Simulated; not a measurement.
**KF under a change: uniaxial strain ε_zz = −2.50 %**

Take KF in the rock salt structure (space group Fm-3m, No. 225; a = 5.4207 Å) as the base. Axes: x, y, z lie along the cube axes.

It is then changed as follows: uniaxial strain ε_zz = −2.50 %, all other strain components held at zero; the atoms relax in the strained cell.

Computed with PBE (PAW; 420 eV plane waves; no SOC). Γ-centred 11×11×11 mesh, Fermi–Dirac width 0.05 eV.

* **Volume per atom**: 19.41 Å³ (base 19.91 Å³)
* **Shortest interatomic distance**: 2.643 Å (base 2.710 Å)
* **Energy relative to the base (free energy F)**: +2.6 meV/atom
* **Band gap**: 6.06 eV (base 5.96 eV)
* **Gap character**: direct at Γ (base direct at Γ)
* **Electron mass**: 0.57 mₑ along z, 0.54 mₑ across (at Γ) (base 0.55 mₑ (at Γ))
* **Valence-band top at Γ (three highest levels, from the VBM)**: 0.00, -0.04, -0.04 eV (base 0.00, 0.00, 0.00 eV)
* **Stress (xx, yy, zz, yz, xz, xy; compression positive)**: (0.37, 0.37, 1.75, 0.00, 0.00, 0.00) GPa

Cost of the whole job for the changed cell (relaxation, final SCF and bands): around 11 core-seconds (rough).

Effective masses come from finite differences of ±0.01 Å⁻¹. No phonon test of stability was made. Labels are those of the standard path for the cell's own space group.
